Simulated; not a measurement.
MgSe (Fm-3m): ε∞ = 5.758, static ε₀ = 17.11, effective LO energy 39.0 meV, electron mass 0.308 mₑ (band masses from the program with r2SCAN with spin-orbit coupling, rigid bands, cell and atoms relaxed with r2SCAN; dielectric constants and zone-centre modes from r2SCAN on its own relaxed cell).

Q: Work out the Fröhlich coupling α = (1/ε∞ − 1/ε₀) √(m Ry/ħω_LO) and what it means for transport at 300 K.

A: 1/ε∞ − 1/ε₀ = 0.115 and √(m × 13.606 eV/ħω) = 10.4, so α = 1.19; in weak coupling the polaron mass is about m(1 + α/6). By Feynman's variational polaron with Hellwarth and Biaggio's mobility, the polar-phonon-limited mobility is 80 cm²/(V·s) at 300 K (141 at 200 K, 61 at 400 K).

Model: isotropic Fröhlich coupling of one parabolic band to one effective longitudinal optical (LO) phonon, from the dielectric constants and phonon modes at the zone centre, chosen so that α equals the sum over the polar modes. Acoustic, nonpolar, intervalley and impurity scattering are left out, and they lower the mobility further; with several valleys or bands the averaged mass is a rough stand-in. Semilocal functionals tend to overestimate ε∞, which makes α low and the mobility high.
